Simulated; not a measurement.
Take SnTe in the rock salt structure (space group Fm-3m, No. 225; a = 6.409 Å) as the base. Axes: x, y, z lie along the cube axes.

Method: PBE (plane waves to 420 eV, PAW, no spin-orbit coupling).

Base values:

```
Item                              Value
-----------------------------  --------
Pressure                       0.0 kbar
Shortest interatomic distance   3.205 Å
```

Perturbation: uniaxial strain ε_zz = +0.50 %, all other strain components held at zero; the atoms relax in the strained cell.

Estimate the effect on the pressure, energy relative to the base and shortest interatomic distance.

The pressure (mean of the normal stresses, compression positive) goes from zero to -1.9 kbar; the energy is nearly the same; the shortest interatomic distance remains 3.205 Å.

No phonon test of stability was made.

The program is a quantum-chemistry and plane-wave code.
